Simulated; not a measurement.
The reference is Li in the bcc (W type) structure (space group Im-3m, No. 229; a = 3.435 Å; relaxed with 0.1 eV smearing). Axes: x, y, z lie along the cube axes.

All numbers come from PBE (PAW; 420 eV plane waves; scalar-relativistic without spin-orbit coupling).

Before the change:

* **Pressure**: 0.0 GPa

The change: tensor shear ε_xy = +1.43 % (engineering shear γ = 0.0286), atoms relaxed at fixed cell.

Task: What does the calculation give for the energy relative to the base and pressure after the change?

Result: The energy rises by 0.6 meV/atom; the pressure (mean of the normal stresses, compression positive) remains 0.0 GPa.

The cells carry an imposed strain or load. Whether these cells are dynamically stable was not tested.
